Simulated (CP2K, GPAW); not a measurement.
A CP2K input for a self-consistent single point of W2C (P-3m1, 3 atoms in the cell) (DFT PBE, GPW, DZVP-MOLOPT-SR-GTH basis, GTH-PBE potentials (GTH_POTENTIALS)):

```
&GLOBAL
  PROJECT calc
  RUN_TYPE ENERGY_FORCE
  PRINT_LEVEL LOW
&END GLOBAL
&FORCE_EVAL
  METHOD Quickstep
  STRESS_TENSOR ANALYTICAL
  &DFT
    BASIS_SET_FILE_NAME BASIS_MOLOPT
    POTENTIAL_FILE_NAME GTH_POTENTIALS
    &QS
      METHOD GPW
      EPS_DEFAULT 1E-10
    &END QS
    &MGRID
      CUTOFF 500
      REL_CUTOFF 50
      NGRIDS 5
    &END MGRID
    &SCF
      SCF_GUESS ATOMIC
      EPS_SCF 1E-7
      MAX_SCF 100
      ADDED_MOS 6
      &DIAGONALIZATION
        ALGORITHM STANDARD
      &END DIAGONALIZATION
      &MIXING
        METHOD BROYDEN_MIXING
        ALPHA 0.3
        NBUFFER 8
        BETA 1.5
      &END MIXING
      &SMEAR ON
        METHOD GAUSSIAN
        SIGMA [eV] 0.1
      &END SMEAR
    &END SCF
    &KPOINTS
      SCHEME MONKHORST-PACK 10 10 6
      GAMMA_CENTERED T
    &END KPOINTS
    &XC
      &XC_FUNCTIONAL PBE
      &END XC_FUNCTIONAL
    &END XC
    &PRINT
      &MO
        EIGENVALUES T
        OCCUPATION_NUMBERS T
        NDIGITS 8
        FILENAME mo
        &EACH
          QS_SCF 0
        &END EACH
        ADD_LAST NUMERIC
      &END MO
      &MULLIKEN OFF
      &END MULLIKEN
    &END PRINT
  &END DFT
  &SUBSYS
    &CELL
      ABC 3.03963900 3.03963737 4.63208600
      ALPHA_BETA_GAMMA 90.00000000 90.00000000 120.00000685
      PERIODIC XYZ
    &END CELL
    &COORD
      SCALED
      W        0.33333300     0.66666700     0.74633000
      W        0.66666700     0.33333300     0.25367000
      C        0.00000000     0.00000000     0.00000000
    &END COORD
    &KIND W
      BASIS_SET DZVP-MOLOPT-SR-GTH-q14
      POTENTIAL GTH-PBE-q14
    &END KIND
    &KIND C
      BASIS_SET DZVP-MOLOPT-SR-GTH-q4
      POTENTIAL GTH-PBE-q4
    &END KIND
  &END SUBSYS
  &PRINT
    &FORCES ON
    &END FORCES
    &STRESS_TENSOR ON
    &END STRESS_TENSOR
  &END PRINT
&END FORCE_EVAL
```

Question: Give the GPAW input for the same structure, mesh, smearing and functional.

Answer: One input that does it (others would too):

```python
from ase import Atoms
from ase.units import GPa
from gpaw import GPAW, PW

atoms = Atoms(['W', 'W', 'C'],
              cell=[[3.039639, 0.000000, 0.000000],
                    [-1.519819, 2.632403, 0.000000],
                    [0.000000, 0.000000, 4.632086]],
              scaled_positions=[[0.333333, 0.666667, 0.746330],
                                [0.666667, 0.333333, 0.253670],
                                [0.000000, 0.000000, 0.000000]],
              pbc=True)

calc = GPAW(mode=PW(900),
            xc='PBE',
            kpts={'size': (10, 10, 6), 'gamma': True},
            occupations={'name': 'methfessel-paxton', 'width': 0.1, 'order': 0},
            nbands=-7,
            convergence={'forces': 0.001},
            symmetry={'symmorphic': False, 'tolerance': 0.0005},
            maxiter=100,
            txt='-')

atoms.calc = calc

energy = atoms.get_potential_energy()
print('Energy (eV):', round(energy, 6))
forces = atoms.get_forces()
print('Forces (eV/Ang):')
print(forces.round(5))
stress = atoms.get_stress()
print('Stress (GPa, Voigt):', (stress / GPa).round(4))
```

Basis, cutoffs, solver keys and any potentials are the target program's own. This input uses DFT PBE, plane waves, GPAW PAW datasets PBE (gpaw-data 1.0.1).

The starting cell comes from a database of computed structures (which also holds hypothetical and non-ambient phases and stackings), without a prior relaxation at this level. Its lattice was rescaled by a random factor within 2.5 % of one. For this run, on top of that: lattice scaled by 0.98.
